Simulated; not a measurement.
# Effect of biaxial strain +2.00 %, plane normal [111], relaxed out of plane on SrTiO3

The reference is SrTiO3 in the cubic perovskite structure (space group Pm-3m, No. 221; a = 3.891 Å). Axes: x, y, z lie along the cube axes.

One thing is altered: tensile biaxial strain of 2.00 % in the plane normal to [111], as in epitaxy on a mismatched substrate; the out-of-plane cell vector and the atoms relax.

Computed with PBEsol (plane waves to 420 eV, PAW, spin-orbit coupling left out). k-mesh 9×9×9 (Γ-centred); smearing 0.05 eV (Fermi–Dirac).

```json
[
 {"quantity": "space group", "base": "Pm-3m (No. 221)", "changed": "R-3m (No. 166)", "shift": "–"},
 {"quantity": "shortest interatomic distance", "base": "1.946 Å", "changed": "1.964 Å", "shift": "+0.018 Å"},
 {"quantity": "energy relative to the base (free energy F)", "base": "0 meV/atom", "changed": "+11 meV/atom", "shift": "+11 meV/atom"},
 {"quantity": "pressure (mean of the normal stresses, compression positive)", "base": "-0.01 GPa", "changed": "-4.73 GPa", "shift": "-4.72 GPa"},
 {"quantity": "band gap", "base": "1.85 eV", "changed": "1.69 eV", "shift": "-0.16 eV"},
 {"quantity": "gap character", "base": "–", "changed": "indirect, T → Γ", "shift": "–"},
 {"quantity": "electron mass", "base": "–", "changed": "0.66 mₑ out of plane, 0.50 mₑ in plane (at Γ)", "shift": "–"},
 {"quantity": "hole mass", "base": "–", "changed": "2.1 mₑ out of plane, 0.95 mₑ in plane (at T, the cubic cell's R)", "shift": "–"},
 {"quantity": "out-of-plane strain", "base": "–", "changed": "-1.23 %", "shift": "–"},
 {"quantity": "ratio −ε⊥/ε∥", "base": "–", "changed": "0.61", "shift": "–"},
 {"quantity": "mean in-plane stress (compression positive)", "base": "–", "changed": "-7.1 GPa", "shift": "–"}
]
```

Masses are band curvatures over ±0.01 Å⁻¹ around the edge. Stability against distortions was not tested. All final runs are without spin polarisation. Many cubic perovskites are stable only at high temperature; tilts and polar distortions were not tested. Labels are those of the standard path for the cell's own space group.

The program is a first-principles code.
